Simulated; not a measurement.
CO on monolayer 1H MoS2, one in a 3x3 cell, energies for each (79.0 Å²). Energies are against CO(g), without zero-point or thermal terms; each row is named by its start.

Host crystal: monolayer 1H MoS2, with a band gap (PBE, scalar-relativistic without spin-orbit coupling).

Calculation: PBE with D3(BJ) dispersion (plane waves to 420 eV, PAW).

Set-up: 29 atoms; mesh 2x2x1; 0.01 eV smearing; dipole correction on; 1 atoms held, the rest relaxed; each run with such symmetry as its start has; no spin, no spin-orbit, no U.

A negative adsorption energy means that the adsorbate is more stable on the surface than in its reference. Starts that drift may end in the same place. Heights count from the host atoms within 0.3 Å of the top one.

```tsv
starting site	E_ads (eV)	height (Å)	nearest host atom (Å)	bonded to	change of the vacuum step (eV)	lateral drift (Å)
top S	-0.13	3.08	S 3.45	none within bonding distance	-0.05	1.5
over Mo at depth 1.6 Å	-0.14	2.98	S 3.38	none within bonding distance	-0.03	0.5
hollow S-S-S	-0.14	3.03	S 3.42	none within bonding distance	-0.01	0.9
bridge S-S (span 3.2 Å)	-0.14	3.03	S 3.42	none within bonding distance	-0.01	0.1
```
